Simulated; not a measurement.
# Bulk modulus B0 of V2GeC (P6₃/mmc, No. 194, 8 atoms in the cell; start mp-9957) at several levels of theory

No measured value is used here.

```csv
level (code),value (GPa),cell (Å³/atom)
LDA,212,11.25
PBE,181,11.93
PBEsol,199,11.53
r²SCAN,197,11.73
```

The crystal itself was run without spin with LDA, PBE, PBEsol, r²SCAN; a magnetic state was not tried in these runs. LDA, PBE, PBEsol, r²SCAN: the run has no spin polarisation, so it can have missed a magnetic state. LDA, PBE, PBEsol, r²SCAN: the bulk modulus is −V dP/dV from two relaxed cells at ±2 % in volume. LDA, PBE, PBEsol, r²SCAN: the relaxation could not lower the start's symmetry, so the cell can be a saddle point above a distorted one. Each level is taken at its own relaxed cell. Cutoffs differ between the levels. The program's density-functional and Hartree–Fock values are scalar-relativistic unless marked +SOC, with PAW data made under PBE.

A start named mp-… is a Materials Project structure, which need not be a measured phase.

The program is a first-principles code.
